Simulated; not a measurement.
How the band gap of HfSiO4 (I4₁/amd, No. 141, 12 atoms in the cell; start COD 9000852) moves with the method

No measured value is used here.

```
level (code)                   value (eV)  cell (Å³/atom)
-----------------------------  ----------  --------------
LDA                         5.26           10.73
PBE                         5.45           10.73
PBEsol                      5.35           10.73
r²SCAN+rVV10                 [?]           10.71
B3LYP (VWN-RPA form)        7.53           10.73
HSE06                        [?]           10.73
PBE0                        8.04           10.73
r²SCAN0                      [?]           10.73
Hartree–Fock               16.58           10.73
```

Complete the blanks.


- r²SCAN+rVV10, value (eV): 6.02
- HSE06, value (eV): 7.27
- r²SCAN0, value (eV): 8.44

Computed values are for a static lattice. Levels without +SOC have no spin–orbit coupling; where heavier elements are present it shifts gaps, mostly down, and can invert bands.  Values are at the measured cell; r²SCAN+rVV10 at the level's own relaxed cell. Cutoffs and k meshes differ between the levels. The program's density-functional and Hartree–Fock values are scalar-relativistic unless marked +SOC, with PAW data made under PBE.
